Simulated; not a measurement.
Consider TlBr in the CsCl type structure (space group Pm-3m, No. 221; a = 4.053 Å). Axes: x, y, z lie along the cube axes.

Level of theory: PBE (PAW, no spin-orbit coupling).

For the base:

| Quantity | Value |
|---|---|
| Band gap | 1.99 eV |

Perturbation: tensile biaxial strain of 2.50 % in the plane normal to [111], as in epitaxy on a mismatched substrate; the out-of-plane cell vector and the atoms relax.

Question: Estimate the effect on the band gap and energy relative to the base.

Answer: The band gap grows by 0.03 eV (1.99 eV → 2.02 eV); the energy rises by 3.0 meV/atom.

Spin-orbit coupling, missing from the scalar runs, can matter with Tl. Whether these cells are dynamically stable was not tested.
